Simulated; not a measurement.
A calculation on Zr2Si (I4/mcm, No. 140, 6 atoms in the cell; start mp-1278) returned lattice constant a 6.545 Å, lattice parameter c 5.254 Å, cohesive energy 6.97 eV/atom.

Problem. Which level of theory produced these numbers?
A) PBE-D3(BJ)
B) r²SCAN
C) PBE
D) LDA

Solution. A, PBE-D3(BJ)

The others give: PBE 6.626 Å, 5.313 Å, 6.44 eV/atom; LDA 6.499 Å, 5.239 Å, 7.54 eV/atom; r²SCAN 6.629 Å, 5.300 Å, 6.17 eV/atom.

Unless a cell is named, each level is at its own relaxed cell (LDA 18.44, PBE 19.43, PBE-D3(BJ) 18.76, r²SCAN 19.40 Å³/atom).

Caveats: the relaxation could not lower the start's symmetry, so the cell can be a saddle point above a distorted one (PBE, LDA, r²SCAN, PBE-D3(BJ)). The program's density-functional and Hartree–Fock values are scalar-relativistic unless marked +SOC, with PAW data made under PBE.

A start named mp-… is a Materials Project structure, which need not be a measured phase.
